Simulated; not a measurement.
System: Rb vacancy in RbCl (Fm-3m) (charge state -1). Computed with PBE, PAW (plane waves to 420 eV).

Settings: 64 host sites, the relaxed PBE lattice, the Γ point alone, smearing 0.01 eV, spin-restricted, no image-charge correction. No zero-point or tunnelling terms. The charge state is imposed; whether it is stable for some Fermi level was not computed. Forms of the defect that were not tried may lie lower.

Barriers: single points on a 2×2×2 k-point mesh shifted by half a step at the bands' geometries.

Relaxed starting cell (atoms counted from 1):

```xyz
63
Lattice="13.3929 0.0000 0.0000 0.0000 13.3929 0.0000 0.0000 0.0000 13.3929" Properties=species:S:1:pos:R:3 pbc="T T T"
Rb     0.0028    -0.0002     6.7008
Rb     0.0005     6.6965     0.0050
Rb     0.0005     6.7016     6.6993
Rb     6.6972    -0.0048     0.0047
Rb     6.6963    -0.0016     6.6977
Rb     6.6950     6.6908     0.0038
Rb     6.6975     6.6967     6.7023
Cl     3.5172    -0.0063     0.0015
Cl     3.3729     0.0000     6.6951
Cl     3.3715     6.6927     0.0050
Cl     3.3579     6.6943     6.6999
Cl     9.8752    -0.0063     0.0038
Cl    10.0170    -0.0003     6.6995
Cl    10.0196     6.6925     0.0038
Cl    10.0377     6.6956     6.7017
Rb    -0.0051     3.2806     3.2761
Rb     0.0077     3.2803    10.1138
Rb    -0.0049    10.1230     3.2781
Rb    -0.0038    10.1246    10.1258
Rb     6.6967     3.3266     3.3310
Rb     6.6938     3.3288    10.0661
Rb     6.6931    10.0598     3.3353
Rb     6.6946    10.0653    10.0670
Cl     3.3633     3.3647     3.3622
Cl     3.3684     3.3610    10.0330
Cl     3.3577    10.0252     3.3681
Cl     3.3623    10.0314    10.0319
Cl    10.0303     3.3604     3.3670
Cl    10.0257     3.3624    10.0313
Cl    10.0278    10.0296     3.3718
Cl    10.0284    10.0289    10.0335
Rb     3.2700    -0.0035     3.2785
Rb     3.2769     0.0007    10.1224
Rb     3.3275     6.6946     3.3359
Rb     3.3292     6.6975    10.0650
Rb    10.1173    -0.0040     3.2816
Rb    10.1171     0.0065    10.1191
Rb    10.0587     6.6962     3.3340
Rb    10.0620     6.6940    10.0683
Cl    -0.0056     0.0050     3.5229
Cl    -0.0035     0.0055     9.8805
Cl    -0.0047     6.6923     3.3760
Cl     0.0014     6.7027    10.0233
Cl     6.6876    -0.0041     3.3750
Cl     6.6941    -0.0011    10.0214
Cl     6.6967     6.6970     3.3627
Cl     6.6947     6.6992    10.0389
Rb     3.2741     3.2685     0.0080
Rb     3.3356     3.3299     6.6958
Rb     3.2752    10.1132     0.0051
Rb     3.3319    10.0610     6.7010
Rb    10.1236     3.2662     0.0028
Rb    10.0642     3.3311     6.7001
Rb    10.1148    10.1124     0.0015
Rb    10.0620    10.0604     6.7038
Cl     0.0012     3.5145     0.0014
Cl     0.0040     3.3786     6.7064
Cl    -0.0039     9.8776     0.0062
Cl     0.0012    10.0228     6.6976
Cl     6.6990     3.3688     0.0041
Cl     6.6969     3.3563     6.6963
Cl     6.6956    10.0138     0.0054
Cl     6.6943    10.0361     6.6999
```
Cell charge -1.

End state 1 differs by these moves (Å; atoms that move under 0.08 Å are left out):

| atom | element | Δx | Δy | Δz |
|---|---|---|---|---|
| 1 | Rb | 0.00 | 0.08 | -0.06 |
| 2 | Rb | -0.01 | -0.07 | 0.09 |
| 3 | Rb | 0.00 | -0.07 | -0.06 |
| 8 | Cl | -0.15 | -0.01 | 0.00 |
| 12 | Cl | 0.15 | 0.00 | 0.00 |
| 16 | Rb | 0.00 | -3.19 | -3.18 |
| 17 | Rb | -0.01 | 0.08 | -0.05 |
| 18 | Rb | 0.00 | -0.07 | 0.09 |
| 19 | Rb | 0.00 | -0.07 | -0.06 |
| 24 | Cl | 0.15 | -0.01 | 0.00 |
| 28 | Cl | -0.16 | -0.01 | -0.01 |
| 32 | Rb | 0.01 | 0.08 | 0.08 |
| 33 | Rb | 0.05 | 0.02 | -0.06 |
| 34 | Rb | -0.05 | -0.06 | 0.03 |
| 36 | Rb | 0.00 | 0.08 | 0.09 |
| 37 | Rb | -0.06 | 0.01 | -0.06 |
| 38 | Rb | 0.06 | -0.07 | 0.03 |
| 40 | Cl | 0.00 | -0.17 | -0.15 |
| 41 | Cl | 0.00 | -0.02 | 0.18 |
| 42 | Cl | 0.01 | 0.18 | -0.01 |
| 48 | Rb | 0.01 | 0.09 | 0.07 |
| 49 | Rb | -0.07 | 0.02 | -0.06 |
| 50 | Rb | 0.05 | -0.06 | 0.03 |
| 52 | Rb | 0.00 | 0.08 | 0.08 |
| 53 | Rb | 0.05 | 0.02 | -0.07 |
| 54 | Rb | -0.05 | -0.06 | 0.03 |
| 56 | Cl | 0.00 | -0.16 | -0.15 |
| 57 | Cl | -0.01 | -0.03 | 0.17 |
| 58 | Cl | 0.00 | 0.18 | -0.01 |

Problem. What forward and backward barriers to end state 1 does PBE, PAW give?

Solution. forward 0.64 eV, backward 0.64 eV; at the saddle point atom 16 has neighbours 2 Cl at 3.00 Å. The saddle point's order was not checked, and it lies on a symmetry element of the cell, where a band can be held.
